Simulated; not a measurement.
Partial pair distribution functions of a relaxed model of amorphous Si24O47H2, broadened by 0.06 Å; density 2.05 g/cm³. Calculation: PBE, scalar-relativistic without spin-orbit coupling (plane waves to 420 eV, PAW). The usual formal charges leave 4 electrons over, so the level spacing at the Fermi energy parts defect or band states and needn't be the band gap.

A CHGNet melt-quench gave the starting glass, which DFT then relaxed. O atoms were pushed apart under 1.9 Å during the dynamics, to hinder bonds among them. The hot cell started wider than the set density and was brought back towards it in steps. It is the lowest in DFT energy of 8 quenches. It is a model cell: composition and starting density were chosen by hand, and all elements were melted together. No dispersion term was used. Its density started from a set value of 2.05 and ended at 2.05 g/cm³. The simulated quench (nominally 200 K/ps over its main leg) is rapid and tends to freeze in more defects than a deposited or slowly cooled glass has. Values belong to this one cell and scatter from quench to quench. The volume was held where the preparation left it and the shape relaxed, at a PBE pressure of 0.2 GPa.

| r (Å) | g Si-O | g O-H | g Si-Si | g O-O |
|---|---|---|---|---|
| 0.70 | 0.00 | 0.00 | 0.00 | 0.00 |
| 0.80 | 0.00 | 0.35 | 0.00 | 0.00 |
| 0.90 | 0.00 | 7.95 | 0.00 | 0.00 |
| 1.00 | 0.00 | 11.60 | 0.00 | 0.00 |
| 1.10 | 0.00 | 1.07 | 0.00 | 0.00 |
| 1.20 | 0.00 | 0.01 | 0.00 | 0.00 |
| 1.30 | 0.00 | 0.00 | 0.00 | 0.00 |
| 1.40 | 0.03 | 0.00 | 0.00 | 0.00 |
| 1.50 | 2.39 | 0.00 | 0.00 | 0.00 |
| 1.60 | 15.81 | 0.00 | 0.00 | 0.00 |
| 1.70 | 8.68 | 0.00 | 0.00 | 0.00 |
| 1.80 | 1.30 | 0.00 | 0.00 | 0.00 |
| 1.90 | 0.17 | 0.00 | 0.00 | 0.00 |
| 2.00 | 0.00 | 0.00 | 0.00 | 0.00 |
| 2.10 | 0.00 | 0.00 | 0.00 | 0.00 |
| 2.20 | 0.00 | 0.29 | 0.00 | 0.00 |
| 2.30 | 0.00 | 1.23 | 0.00 | 0.00 |
| 2.40 | 0.00 | 0.33 | 0.00 | 0.01 |
| 2.50 | 0.00 | 0.01 | 0.00 | 0.71 |
| 2.60 | 0.00 | 0.01 | 0.00 | 6.21 |
| 2.70 | 0.00 | 0.63 | 0.02 | 7.45 |
| 2.80 | 0.00 | 2.91 | 0.48 | 1.54 |
| 2.90 | 0.01 | 2.07 | 1.51 | 0.26 |
| 3.00 | 0.07 | 1.31 | 4.29 | 0.24 |
| 3.10 | 0.22 | 1.24 | 6.08 | 0.32 |
| 3.20 | 0.40 | 2.39 | 2.96 | 0.18 |
| 3.30 | 0.46 | 0.43 | 0.54 | 0.29 |
| 3.40 | 0.71 | 0.18 | 0.02 | 0.51 |
| 3.50 | 1.31 | 1.80 | 0.00 | 0.42 |
| 3.60 | 1.42 | 2.88 | 0.00 | 0.41 |
| 3.70 | 1.61 | 1.55 | 0.01 | 0.67 |
| 3.80 | 1.46 | 0.40 | 0.18 | 0.68 |
| 3.90 | 1.47 | 0.39 | 0.23 | 0.74 |
| 4.00 | 1.53 | 0.28 | 0.21 | 0.72 |
| 4.10 | 1.70 | 1.06 | 0.49 | 0.68 |
| 4.20 | 2.16 | 1.88 | 0.78 | 0.94 |
| 4.30 | 1.71 | 0.86 | 0.78 | 0.81 |
| 4.40 | 1.07 | 0.86 | 0.50 | 0.85 |
| 4.50 | 0.65 | 1.19 | 0.90 | 0.93 |
| 4.60 | 0.61 | 0.70 | 1.00 | 1.02 |
| 4.70 | 0.48 | 0.91 | 0.89 | 1.34 |
| 4.80 | 0.43 | 1.54 | 1.09 | 1.24 |
| 4.90 | 0.47 | 0.89 | 1.17 | 1.67 |
| 5.00 | 0.76 | 0.97 | 1.70 | 1.79 |
| 5.10 | 0.83 | 1.51 | 1.72 | 1.67 |

Within 1.98 Å each Si has 3.88 O neighbours on average.
